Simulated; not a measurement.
A structure of MgI2 on InSe (MgI2 octahedral (1T); the planes next to the gap being Se below and I above; layers strained to one cell) off equilibrium:

```yaml
crystal:
  lattice:
    - [4.02908, 0.00000, 0.00000]
    - [-2.01454, 3.48929, 0.00000]
    - [0.00000, 0.00000, 29.88000]
  atoms:
    - { symbol: Se, position: [0.66667, 0.33333, 0.30120] }
    - { symbol: In, position: [0.33333, 0.66667, 0.34404] }
    - { symbol: In, position: [0.33333, 0.66667, 0.43842] }
    - { symbol: Se, position: [0.66667, 0.33333, 0.48126] }
    - { symbol: I, position: [0.33333, 0.66667, 0.58501] }
    - { symbol: Mg, position: [0.00000, 0.00000, 0.64190] }
    - { symbol: I, position: [0.66667, 0.33333, 0.69880] }
```

Calculation: PBE (plane waves to 420 eV, PAW). No spin–orbit coupling. Its k-point mesh 9×9×1, Fermi–Dirac width 0.01 eV. A dipole correction is on.

Question: What forces act on the atoms (eV/Å, in the order given)?

Answer: 
| atom | Fx | Fy | Fz |
|---|---|---|---|
| Se1 | 0.000 | 0.000 | -0.161 |
| In2 | 0.000 | 0.000 | 0.142 |
| In3 | 0.000 | 0.000 | -0.218 |
| Se4 | 0.000 | 0.000 | -0.010 |
| I5 | 0.000 | 0.000 | 0.045 |
| Mg6 | 0.000 | 0.000 | 0.019 |
| I7 | 0.000 | 0.000 | 0.183 |
